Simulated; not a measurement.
Band offsets of ZnSe less ZnS at a (110) junction, both in the zinc blende type on the lattice of ZnSe, plain interfaces, from a 5/7 superlattice relaxed at PBE. Every level ran on that geometry; hybrids on coarser meshes.

Methods: PBE (plane waves to 420 eV, PAW); r2SCAN (plane waves to 500 eV, PAW); HSE06 (plane waves to 420 eV, PAW); HSE06 with spin-orbit coupling (plane waves to 420 eV, PAW). Geometries and values that name no level are of the first. Values not marked SOC have no spin–orbit coupling; PBE gaps are too small against experiment. Its k-point mesh 6×4×1, Fermi–Dirac width 0.01 eV. HSE06 ran on meshes of its own (5×4×5, 4×3×1, 4×3×5, 4×3×4); its edges and gaps are taken over the mesh and over extra points off it, mostly where PBE has its edges.

| level | valence offset (eV) | conduction offset (eV) | alignment |
|---|---|---|---|
| PBE | +0.28 | +0.06 | – |
| r2SCAN | +0.28 | +0.12 | – |
| HSE06 edges, PBE line-up | ? | ? | – |
| HSE06 | ? | ? | – |
| HSE06+SOC | ? | ? | – |

Q: Fill in the missing entries.

A: 
- HSE06 edges, PBE line-up, valence offset (eV): +0.34
- HSE06 edges, PBE line-up, conduction offset (eV): +0.07
- HSE06, valence offset (eV): +0.38
- HSE06, conduction offset (eV): +0.10
- HSE06+SOC, valence offset (eV): +0.51
- HSE06+SOC, conduction offset (eV): +0.11

Against the last row, PBE's valence offset differs by -0.23 eV and its conduction offset by -0.05 eV (PBE less that row).
